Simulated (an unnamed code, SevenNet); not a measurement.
For AlB2-type YGa2, the machine-learned potential SevenNet-0 (trained on PBE and PBE+U data) gives:

```
Item                             Result
------------------------------  -------
equilibrium lattice constant a  4.218 Å
lattice parameter c             4.122 Å
```

Question: What does PBEsol in the unnamed code (PAW) give for the same quantities?

Answer: 
- lattice constant a: 4.169 Å (shrinks by 1.2 %)
- lattice parameter c: 4.023 Å (drops by 2.4 %)

Changes are worked out from the printed values.

Unless a cell is named, each level is at its own relaxed cell (SevenNet-0 21.18, PBEsol 20.18 Å³/atom).

The unnamed code's density-functional and Hartree–Fock values are scalar-relativistic unless marked +SOC, with PAW data made under PBE.

The unnamed code is a quantum-chemistry and plane-wave program.
